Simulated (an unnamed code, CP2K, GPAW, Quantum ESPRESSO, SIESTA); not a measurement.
BaAlGe (P-6m2, 3 atoms in the cell) computed with different codes at matched settings

Self-consistent single point.

```
CELL_PARAMETERS angstrom
      4.43750     0.00000     0.00000
     -2.21875     3.84298     0.00000
      0.00000     0.00000     5.32971
ATOMIC_POSITIONS crystal
  Ba 0.00000 0.00000 0.00000
  Al 0.66667 0.33333 0.50000
  Ge 0.33333 0.66667 0.50000
```

Shared settings, as the unnamed code writes them: kpoints.mp_grid.grid = 6 6 4; scf.occupations.method = fermi_dirac; scf.occupations.width = 0.1 eV. Potentials and cutoffs stand in the table.

```json
[
 {"code": "SIESTA", "model": "LDA PW92, numerical atomic orbitals DZP, PseudoDojo LDA standard norm-conserving potentials (rewritten from UPF to PSML)", "pressure (GPa)": "-1.17", "cutoff": "grid 400 Ry"},
 {"code": "CP2K", "model": "LDA (Pade form), GPW, DZVP-MOLOPT-SR-GTH basis, GTH-PADE potentials (GTH_POTENTIALS)", "pressure (GPa)": "-4.56", "cutoff": "grid 500 Ry"},
 {"code": "GPAW", "model": "LDA (Perdew-Wang 92), GPAW PAW datasets LDA (gpaw-data 1.0.1)", "pressure (GPa)": "-4.51", "cutoff": "600 eV"},
 {"code": "unnamed code", "model": "LDA (PW92), PAW files made with PBE", "pressure (GPa)": "-4.74", "cutoff": "default"},
 {"code": "Quantum ESPRESSO", "model": "LDA (PZ), GBRV 1.5 ultrasoft (LDA) pseudopotentials", "pressure (GPa)": "-4.73", "cutoff": "50 Ry"}
]
```

The spread over the programs that give each value: pressure within 3.57 GPa.

SIESTA and CP2K use small atom-centred bases, whose incompleteness enters pressures, forces and empty levels differently from a plane-wave cutoff. The unnamed code's pressure is given at a fixed set of plane waves, as the other plane-wave codes print theirs. The same LDA comes in different parametrisations, which differ slightly. In the pressure, SIESTA lies more than 1 GPa from the median of the plane-wave programs.

The starting cell comes from a database of computed structures (which also holds hypothetical and non-ambient phases and stackings), without a prior relaxation at this level. Its lattice was rescaled by a random factor within 2.5 % of one.

Left out of this page: Elk (not drawn, or without a comparable value).

Keys are those of the unnamed code.
